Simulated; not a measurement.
One Si atom replaced by Ge at boundaries of Si (diamond structure). The cells are one period long along the tilt axis, so reconstructions that double this period are left out, and the energies hold for these boundary structures only. One solute atom a bicrystal cell (high coverage), four sites within some 4 Å of a boundary against the site farthest from both (5 Å or so); the lowest of the four is given, negative where the solute is drawn in.

Candidates: Σ9 (221) [1-10] symmetric tilt; Σ5 (310) [001] symmetric tilt; Σ3 (111) [1-10] symmetric tilt (twin orientation); Σ27 (115) [1-10] symmetric tilt. No spin-orbit coupling.

Rank these by segregation energy (lowest first), as PBE gives it.

Σ9 (221) [1-10] symmetric tilt (-0.046 eV), Σ5 (310) [001] symmetric tilt (-0.027 eV), Σ27 (115) [1-10] symmetric tilt (-0.020 eV), Σ3 (111) [1-10] symmetric tilt (twin orientation) (-0.013 eV)
